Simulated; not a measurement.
Given:

```
CELL_PARAMETERS angstrom
      4.19057     0.00000     0.00000
      0.00000     4.19057     0.00000
      0.00000     0.00000     4.19057
ATOMIC_POSITIONS crystal
  Nb 0.50000 0.00000 0.50000
  Nb 0.00000 0.50000 0.50000
  Nb 0.50000 0.50000 0.00000
  O  0.00000 0.50000 0.00000
  O  0.50000 0.00000 0.00000
  O  0.00000 0.00000 0.50000
```

Computed with PBEsol, DFPT electron-phonon coupling, linearised Boltzmann equation (plane waves, PAW, scalar-relativistic). How the cell was made: relaxed with this functional, without spin-orbit coupling.

### Question
What phonon-limited resistivity does this give at 300 K?

### Answer
14.6 μΩ·cm.

### Question
How long is the mean free path there?

### Answer
9.2 nm, weighted by the current that each state carries. Wires not much wider than this gain resistivity from their walls.

A metal at this level (no band gap). Only scattering by harmonic phonons is included (no impurities, grain boundaries, electron-electron scattering or thermal expansion). Spin-orbit coupling is left out. Halving the electron mesh (20x20x20) moves the resistivity by up to 6 % at 300 K, the mean free path by up to 2 %. Smearing 0.20 eV; phonons on a 3x3x3 q mesh, which this run doesn't test.

Formula and space group known from diffraction (Crystallography Open Database), not checked to be the room-temperature form: NbO (Pm-3m).
